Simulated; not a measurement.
## W vacancy + Cr on the W site (bcc W host)

Method: PBE, PAW (plane waves to 420 eV). Cell and caveats: 54-site cell; 4×4×4 shifted k-points; start: the W site; W 2.76 Å away; no spin–orbit coupling; no Hubbard U; finite-size errors of tenths of an eV; the relaxation kept the symmetry of the starting site; relaxed from one start, so a lower configuration may exist.

Neighbours after relaxation, in Å: of the emptied site: W 2.72, W 2.72, W 2.72, W 2.73, W 2.73, W 2.73, W 2.74, Cr 2.79 (the shell may go on); of the Cr atom: W 2.69, W 2.71, W 2.71, W 2.71, W 2.73, W 2.73, W 2.73.

Formation energies E_f are those of the neutral cell. Chemical conditions: host crystal and elements as references (Δμ(W) = 0.00 eV, Δμ(Cr) = 0.00 eV; Cr taken from its element, since no compound that bounds it was computed at this level; only phases computed here count, gases as isolated molecules at 0 K). Reference phases: Cr: bcc Cr, antiferromagnetic, W: bcc W.

The name describes the start; the neighbours show where the atoms ended.

```tsv
charge	moment (μB)	point group	largest move off a lattice site (Å)	E_f, host crystal and elements as references (eV)
0	0.0	C3v	0.05	3.55
```

Point groups are those of the whole cell at tolerances of 0.03 and 0.1 Å ("near" where only the looser one holds); none is given for unsettled states.

Starting moments that weren't kept: charge 0 began with 4 μB and ended with 0.0.

All states together cost around 3 core-hours (rough).
